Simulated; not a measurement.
Starting structure for the (115) surface of silicon, 2 pairs of surface atoms bonded, B on one of 6 atoms under the surface, no caps (bottom of the slab: built like the top, H on every dangling bond, free).

```xyz
54
Lattice="7.7357 0.0000 0.0000 1.9339 10.0490 0.0000 0.0000 0.0000 30.5000" Properties=species:S:1:pos:R:3 pbc="T T T"
Si     0.7795     0.0000     9.6157
Si     3.0883     0.0000     9.6157
Si     3.8679     2.2331    10.4052
Si     7.7357     2.2331    10.4052
Si     2.7135     6.3272    10.6684
Si     5.0223     6.3272    10.6684
Si     5.8018     8.5603    11.4579
Si     1.9339     8.5603    11.4579
Si     1.9339     2.6053    11.7211
Si     5.8018     2.6053    11.7211
Si     5.8018     4.8384    12.5106
Si     1.9339     4.8384    12.5106
Si     3.8679     8.9325    12.7738
Si     7.7357     8.9325    12.7738
Si     5.8018     1.1166    13.5633
Si     1.9339     1.1166    13.5633
Si     3.8679     5.2106    13.8265
Si     7.7357     5.2106    13.8265
Si     7.7357     7.4437    14.6160
Si     3.8679     7.4437    14.6160
Si     3.8679     1.4887    14.8792
Si     7.7357     1.4887    14.8792
Si     7.7357     3.7219    15.6687
Si     3.8679     3.7219    15.6687
Si     5.8018     7.8159    15.9319
Si     1.9339     7.8159    15.9319
Si     0.0000     0.0000    16.7214
Si     3.8679     0.0000    16.7214
Si     5.8018     4.0940    16.9846
Si     1.9339     4.0940    16.9846
Si     1.9339     6.3272    17.7741
Si     5.8018     6.3272    17.7741
Si     5.8018     0.3722    18.0373
Si     1.9339     0.3722    18.0373
Si     1.9339     2.6053    18.8268
Si     5.8018     2.6053    18.8268
B      7.7357     6.6994    19.0900
Si     3.8679     6.6994    19.0900
Si     3.8679     8.9325    19.8795
Si     7.7357     8.9325    19.8795
Si     7.7357     2.9775    20.1427
Si     3.8679     2.9775    20.1427
Si     3.0883     5.2106    21.2322
Si     8.5153     5.2106    20.6322
Si     1.9339     9.3047    21.1954
Si     5.8018     9.3047    21.1954
Si     3.0883     1.4887    22.2849
Si     0.7795     1.4887    21.6849
H      2.3013     9.8060     8.2151
H      5.4344     9.8060     8.2151
H      3.8679     3.1634     9.2541
H      7.7357     3.1634     9.2541
H      2.3013     6.0841     9.2678
H      5.4344     6.0841     9.2678
```

Computed with PBE (plane waves to 420 eV, PAW).

Set-up: 54 atoms, 14.1 Å thick at the start with caps and adatoms; mesh 4x3x1; 0.025 eV smearing; dipole correction on; 8 atoms held, the rest relaxed; no symmetry held; spin-polarised, no spin-orbit, no U. Held atoms (counted from 1): 21, 22, 23, 24, 25, 26, 27, 28.

Question: Which atoms move most when this structure relaxes, how far, and what energy is gained?

Answer: the energy falls by 4.07 eV. It is one candidate, not shown to be the stable structure of the face. Moves over a fifth of the largest (Å, atoms counted from 1):

```json
[
 {"atom": "Si43", "Δx": "0.01", "Δy": "-0.03", "Δz": "-0.66"},
 {"atom": "Si46", "Δx": "0.00", "Δy": "0.27", "Δz": "-0.59"},
 {"atom": "Si48", "Δx": "0.17", "Δy": "-0.31", "Δz": "-0.50"},
 {"atom": "Si44", "Δx": "0.02", "Δy": "0.07", "Δz": "-0.54"},
 {"atom": "Si47", "Δx": "0.15", "Δy": "-0.12", "Δz": "-0.43"},
 {"atom": "H49", "Δx": "-0.19", "Δy": "-0.11", "Δz": "0.21"},
 {"atom": "H53", "Δx": "-0.20", "Δy": "-0.10", "Δz": "0.20"},
 {"atom": "H50", "Δx": "0.16", "Δy": "-0.14", "Δz": "0.19"},
 {"atom": "Si40", "Δx": "0.10", "Δy": "-0.22", "Δz": "-0.12"},
 {"atom": "Si32", "Δx": "0.24", "Δy": "0.03", "Δz": "0.09"},
 {"atom": "H54", "Δx": "0.14", "Δy": "-0.07", "Δz": "0.15"},
 {"atom": "Si45", "Δx": "0.00", "Δy": "-0.18", "Δz": "0.09"},
 {"atom": "Si39", "Δx": "-0.09", "Δy": "-0.15", "Δz": "-0.05"},
 {"atom": "Si1", "Δx": "-0.06", "Δy": "0.03", "Δz": "0.15"},
 {"atom": "Si5", "Δx": "-0.07", "Δy": "0.04", "Δz": "0.15"},
 {"atom": "Si38", "Δx": "0.04", "Δy": "-0.06", "Δz": "-0.14"},
 {"atom": "Si2", "Δx": "0.05", "Δy": "0.01", "Δz": "0.14"},
 {"atom": "Si6", "Δx": "0.05", "Δy": "0.02", "Δz": "0.13"},
 {"atom": "Si13", "Δx": "0.00", "Δy": "0.03", "Δz": "0.13"},
 {"atom": "Si31", "Δx": "-0.13", "Δy": "0.03", "Δz": "0.03"},
 {"atom": "B37", "Δx": "0.04", "Δy": "0.07", "Δz": "-0.11"}
]
```

Path of the relaxation:

| step | E − E_final (eV) | largest force component (eV/Å) |
|---|---|---|
| 1 | 4.068 | 2.227 |
| 2 | 1.756 | 1.423 |
| 3 | 0.615 | 0.775 |
| 4 | 0.247 | 0.434 |
| 6 | 0.011 | 0.110 |
| 7 | 0.004 | 0.066 |
| 8 | 0.000 | 0.027 |
| 9 | 0.000 | 0.016 |
